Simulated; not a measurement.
What isotropic strain −0.15 % does to TiO2

The parent structure is TiO₂ in the rutile structure (space group P4_2/mnm, No. 136; a = 4.597 Å, c = 2.954 Å).

Now apply this change: every lattice vector is shortened by 0.15 %, atoms relaxed at fixed cell.

The values are results of an electronic-structure code, r2SCAN, PAW, cutoff 500 eV, no SOC, earlier PAW set, not measurements. Γ-centred 7×7×11 mesh, Fermi–Dirac width 0.05 eV.

```json
[
 {"quantity": "volume per atom", "base": "10.41 Å³", "changed": "10.36 Å³", "shift": "-0.05 Å³"},
 {"quantity": "shortest interatomic distance", "base": "194.8 pm", "changed": "194.6 pm", "shift": "-0.2 pm"},
 {"quantity": "energy relative to the base (free energy F)", "base": "0 meV/atom", "changed": "+0.2 meV/atom", "shift": "+0.2 meV/atom"},
 {"quantity": "pressure (mean of the normal stresses, compression positive)", "base": "0.00 GPa", "changed": "1.09 GPa", "shift": "+1.09 GPa"},
 {"quantity": "band gap", "base": "2.22 eV", "changed": "2.23 eV", "shift": "+0.01 eV"},
 {"quantity": "gap character", "base": "direct at Γ", "changed": "direct at Γ", "shift": "–"},
 {"quantity": "width of the top valence band", "base": "1.65 eV", "changed": "1.66 eV", "shift": "+0.01 eV"},
 {"quantity": "electron mass (principal values)", "base": "0.58, 1.2, 1.2 mₑ (at Γ)", "changed": "0.58, 1.2, 1.2 mₑ (at Γ)", "shift": "–"},
 {"quantity": "valence-band top at Γ (three highest levels, from the VBM)", "base": "0.00, -0.47, -0.47 eV", "changed": "0.00, -0.47, -0.47 eV", "shift": "–"}
]
```

Final structure:

```
CELL_PARAMETERS angstrom
      4.59044     0.00000     0.00000
      0.00000     4.59044     0.00000
      0.00000     0.00000     2.94986
ATOMIC_POSITIONS crystal
  Ti 0.00000 0.00000 0.00000
  Ti 0.50000 0.50000 0.50000
  O  0.30445 0.30445 0.00000
  O  0.80445 0.19555 0.50000
  O  0.19555 0.80445 0.50000
  O  0.69555 0.69555 0.00000
```

Cost of the whole job for the changed cell (relaxation, final SCF and bands): around 70 core-seconds (rough).

Masses are band curvatures over ±0.01 Å⁻¹ around the edge. Stability against distortions was not tested. All final runs are without spin polarisation.
